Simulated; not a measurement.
Checking a run of the unnamed code on a (101) slab of As2Pt (cut from a parent of space group no. 205; 24 atoms in the cell). The aim is a self-consistent single point with DFT, PBE, plane waves, PAW files.

Cell that was meant: a = 5.8617 Å, b = 8.2898 Å, c = 21.5122 Å, α = 90.00°, β = 90.00°, γ = 90.00°.

Part of the input:

Unnamed-code input:
```yaml
  lattice:
    - [5.861746, 0.000000, 0.000000]
    - [0.000000, 8.289761, 0.000000]
    - [0.000000, 0.000000, 12.012189]
  atoms:
    - { symbol: As, position: [0.384090, 0.057955, 0.377009] }
    - { symbol: As, position: [0.615910, 0.557955, 0.187310] }
    - { symbol: As, position: [0.615910, 0.442045, 0.459000] }
    - { symbol: As, position: [0.384090, 0.673865, 0.459000] }
    - { symbol: As, position: [0.115910, 0.423865, 0.282154] }
    - { symbol: As, position: [0.884090, 0.192045, 0.282154] }
    - { symbol: As, position: [0.884090, 0.807955, 0.364147] }
    - { symbol: As, position: [0.115910, 0.807955, 0.200163] }
    - { symbol: As, position: [0.384090, 0.557955, 0.730699] }
    - { symbol: As, position: [0.615910, 0.057955, 0.540991] }
    - { symbol: As, position: [0.615910, 0.942045, 0.812690] }
    - { symbol: As, position: [0.384090, 0.173865, 0.812690] }
    - { symbol: As, position: [0.115910, 0.923865, 0.635846] }
    - { symbol: As, position: [0.884090, 0.692045, 0.635846] }
    - { symbol: As, position: [0.884090, 0.307955, 0.717837] }
    - { symbol: As, position: [0.115910, 0.307955, 0.553853] }
    - { symbol: Pt, position: [0.000000, 0.557955, 0.459000] }
    - { symbol: Pt, position: [0.000000, 0.057955, 0.459000] }
    - { symbol: Pt, position: [0.500000, 0.807955, 0.282154] }
    - { symbol: Pt, position: [0.500000, 0.307955, 0.282154] }
    - { symbol: Pt, position: [0.000000, 0.057955, 0.812690] }
    - { symbol: Pt, position: [0.000000, 0.557955, 0.812690] }
    - { symbol: Pt, position: [0.500000, 0.307955, 0.635846] }
    - { symbol: Pt, position: [0.500000, 0.807955, 0.635846] }
kpoints:
  mp_grid: { grid: [3, 2, 1] }
hamiltonian:
```

Output (repeated stretches shortened):

```
WARN basis.ecutwfc = 420 eV, the default
WARN dft: RAYON_NUM_THREADS=1 ignored (pool sized by the plan → 1); use --threads N
   [... lines left out ...]
Symmetry: 1 space group operations
Space group: P1 (ITA 1), of the structure as read, at distance tolerance 8.4e-5 Å
k-points: 4 of 6 (time reversal used)
Initial density: superposition of atomic densities (chi_scale 0.1, normalization cell, long waves kept (reshape's long-wave potential 0.05 eV rms))
Initial wavefunctions: pseudopotential atomic-orbital guess
Eigensolver: davidson
Functional: x = pbe(κ = 0.804, μ = 0.2195149727645171), c = pbe(β = 0.06672455060314922)
SCF iter   1: F=—  HF=-177905.793011 eV  |F-HF|=—  |Δ(HF+E_count)|=         —  Δρ=7.66e-2  dr2=5.04e1  ethr=3.10e-3  ⟨swp⟩=6.0  Hψ=3228  notcnv=0  defer=4
all-band conjugate gradients solve this SCF's bands
preconditioner: auto → LDOS
SCF iter   2: F=—  HF=-177902.026340 eV  |F-HF|=—  |Δ(HF+E_count)|=    3.77e0  S|Δr|=    0.00e0  Δρ=5.30e-2  dr2=1.89e1  ethr=3.10e-3  ⟨swp⟩=3.0  Hψ=1892  notcnv=0  defer=125
   [... lines left out ...]
SCF 1 converged in 13 iterations: F = -177897.634871 eV  dr2 = 6.76e-8
Stability not checked (fill_not_monotonic)
Free energy (F): -177897.634871 eV
Internal energy: -177897.644478 eV  (E = F + TS)
E sigma→0 (E₀):  -177897.638073 eV
Entropy (-TS):   0.009608 eV (0.400 meV/atom)
Fermi energy:    9.599676 eV
--- Forces (eV/Å), atoms counted from 1 ---
  atom   1  As    -0.16599509     0.01218898    -0.90585123
  atom   2  As     0.07889610     0.00797669    -0.43607077
  atom   3  As     0.31869186    -0.44685582    -0.32945289
   [... lines left out ...]
  atom  24  Pt     0.15004027    -0.02491271    -0.20996114
--- Stress (GPa, compression-positive) ---
        7.452347       0.523272       0.229913
        0.523273       5.604343       0.206112
        0.229912       0.206112       3.439609
  P = ⅓ Tr σ = 5.4988 GPa (54.988 kbar)
  The stress holds the Pulay correction. Without it, at fixed plane waves, as pw.x and ABINIT print it: P = 5.4562 GPa
```

### Question
Is this run sound? If not, what is wrong?

### Answer
The run is not sound. The fault is too little vacuum between periodic images. Layers that are a few Å apart interact, so the cell no longer models an isolated surface or sheet. To fix it, widen the vacuum. The run converged in 13 iterations without an error; against the sound input the free energy drops by 4.1 meV/atom and the largest force goes from 1.631 to 1.592 eV/Å.

On the sound input: the starting cell comes from a database of computed structures (which also holds hypothetical and non-ambient phases and stackings), without a prior relaxation at this level. The slab is cut from that crystal, and its faces are unrelaxed. Its lattice was rescaled in the plane by a random factor within 2.5 % of one. Spin-orbit coupling is off. Spin polarisation is off. The two faces of this cut differ, and no dipole correction was used. Forces in this geometry exceed 1 eV/Å.
